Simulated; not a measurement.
Start from BN in the h-BN type structure (space group P6_3/mmc, No. 194; a = 2.501 Å, c = 6.526 Å; layered, stacked along the Cartesian z axis). Axes: x lies along a and z along c of the hexagonal cell.

All numbers come from r2SCAN+rVV10/PAW, no spin-orbit coupling.

Base values:

| Quantity | Value |
|---|---|
| Band gap | 4.74 eV |
| Gap character | indirect, k = (0.267, 1/3, 0) in the run's primitive reciprocal basis → M |

It is then changed as follows: biaxial strain −3.02 %, plane normal [001], relaxed out of plane (Cartesian); in-plane vectors clamped, the third vector and the atoms free.

### Question
Estimate the effect on the band gap.

### Answer
The band gap rises by 0.16 eV, from 4.74 eV to 4.90 eV.

### Question
What does the calculation give for the out-of-plane strain after the change?

### Answer
The out-of-plane strain is practically zero: +0.02 %, which is too small for its sign to mean anything at this relaxation's residual stress.

### Question
How does this affect the gap character?

### Answer
It stays the same: the gap is still indirect, from the same mesh point near K, k = (0.267, 1/3, 0) in the basis used above, to M.

No phonon test of stability was made.
